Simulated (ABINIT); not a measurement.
Worked example: self-consistent single point of W2C (P-3m1, 3 atoms in the cell) in ABINIT.

Method: PBE, norm-conserving pseudopotentials (PseudoDojo nc-sr-05 PBE standard) (plane waves; ABINIT 10.0.3).

The change in words: lattice scaled by 0.98. Reference geometry:
```
CELL_PARAMETERS angstrom
      3.09829     0.00000     0.00000
     -1.54915     2.68320     0.00000
      0.00000     0.00000     4.72147
ATOMIC_POSITIONS crystal
  W  0.33333 0.66667 0.74633
  W  0.66667 0.33333 0.25367
  C  0.00000 0.00000 0.00000
```

Reference input (self-consistent single point, DFT, PBE, plane waves, norm-conserving pseudopotentials (PseudoDojo nc-sr-05 PBE standard)): pseudos = [W.upf, C.upf]; ecut = 82 Ry; occopt = 3; tsmear = 0.00367493 Ha; ngkpt = 12 12 7; nshiftk = 1; shiftk = 0 0 0; potentials = PseudoDojo nc-sr-05 PBE standard; nband = 22; kptopt = 1; nstep = 100; tolvrs = 1e-11. This run's input differs from it in these lines:

```diff
@@ -3,6 +3,6 @@
 pseudos "W.upf, C.upf"
-acell 3.0982938196 3.0982938196 4.7214720000 Angstrom
+acell 3.0363278948 3.0363278948 4.6270430000 Angstrom
 rprim
-         1.0000000000    0.0000000135    0.0000000000
-        -0.5000000117    0.8660253970    0.0000000000
+         1.0000000000    0.0000000080    0.0000000000
+        -0.5000000070    0.8660253998    0.0000000000
          0.0000000000    0.0000000000    1.0000000000
```

Output, abridged:

```
--- !BeginCycle
solver: {iscf: 7, nstep: 100, nline: 4, wfoptalg: 0, }
tolerances: {tolvrs: 1.00E-11, }
...

     iter   Etot(hartree)      deltaE(h)  residm     vres2
 ETOT  1  -157.48272572774    -1.575E+02 3.040E-01 1.334E+03
 ETOT  2  -157.53101156241    -4.829E-02 5.248E-02 1.640E+03
 ETOT  3  -157.72408156383    -1.931E-01 5.079E-02 2.139E+00
 ETOT  4  -157.72449874760    -4.172E-04 2.361E-02 4.522E-02
 ETOT  5  -157.72450180572    -3.058E-06 5.058E-03 5.032E-02
   [... 2 lines left out ...]
 ETOT  8  -157.72451040360    -2.846E-10 4.250E-03 9.648E-08
 ETOT  9  -157.72451040362    -1.623E-11 1.433E-03 6.213E-09
 ETOT 10  -157.72451040362    -1.705E-12 2.358E-03 4.156E-11
 ETOT 11  -157.72451040362    -1.705E-13 8.499E-04 4.054E-12
 At SCF step   11       vres2   =  4.05E-12 < tolvrs=  1.00E-11 =>converged.

 Cartesian components of stress tensor (hartree/bohr^3)
  sigma(1 1)= -3.26799861E-04  sigma(3 2)=  0.00000000E+00
  sigma(2 2)= -3.26799862E-04  sigma(3 1)=  0.00000000E+00
  sigma(3 3)= -3.69759989E-04  sigma(2 1)=  1.15646643E-12

 ----iterations are completed or convergence reached----

 reduced coordinates (array xred) for    3 atoms
       0.333333333333      0.666666666667      0.746330000000
       0.666666666667      0.333333333333      0.253670000000
       0.000000000000      0.000000000000      0.000000000000
 cartesian forces (eV/Angstrom) at end:
    1     -0.00000000000000    -0.00000000000000    -0.27820776317751
    2      0.00000000000000     0.00000000000000     0.27820776317751
   [... lines left out ...]
 Fermi (or HOMO) energy (hartree) =   0.70145   Average Vxc (hartree)=  -0.51566
   [... lines left out ...]
total_energy        : -1.57724510403619E+02
total_energy_eV     : -4.29190219672343E+03
band_energy         : -9.07762053914962E+00
...

-Cartesian components of stress tensor (GPa)         [Pressure=  1.0036E+01 GPa]
- sigma(1 1)= -9.61478224E+00  sigma(3 2)=  0.00000000E+00
- sigma(2 2)= -9.61478226E+00  sigma(3 1)=  0.00000000E+00
- sigma(3 3)= -1.08787126E+01  sigma(2 1)=  3.40244112E-08

 Calculation completed.
```

The run converged in 11 iterations. Against the reference run the free energy goes down by 2.6 meV/atom, the pressure goes from -10.18 to 10.04 GPa and the largest force goes from 0.253 to 0.278 eV/Å.

The starting cell comes from a database of computed structures (which also holds hypothetical and non-ambient phases and stackings), without a prior relaxation at this level. Its lattice was rescaled by a random factor within 2.5 % of one. For this run, on top of that: lattice scaled by 0.98. Spin polarisation is off. With a pressure of about 10 GPa the cell is away from its equilibrium volume at this level.

Cost on one core of a shared machine: roughly 9 min.
